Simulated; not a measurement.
Consider KBr in the rock salt structure (space group Fm-3m, No. 225; a = 6.705 Å). Axes: x, y, z lie along the cube axes.

Level of theory: DFT with PBE, PAW potentials and a 420 eV plane-wave cutoff, no spin-orbit coupling.

For the base:

```
Property                               Result
-----------------------------  --------------
Electron mass                  0.39 mₑ (at Γ)
Pressure                             0.00 GPa
Shortest interatomic distance        335.3 pm
```

The change: the cell is compressed by 0.50 % along z with no lateral relaxation; the atoms relax in the strained cell.

**Question.** Estimate the effect on the electron mass, pressure and shortest interatomic distance.

**Answer.** The electron mass is still 0.39 mₑ (at Γ); the pressure (mean of the normal stresses, compression positive) goes from zero to 0.07 GPa; the shortest interatomic distance drops by 1.7 pm to 333.6 pm.

The levels and masses belong to the bands next to the band gap. Masses are band curvatures over ±0.01 Å⁻¹ around the edge. No phonon test of stability was made.
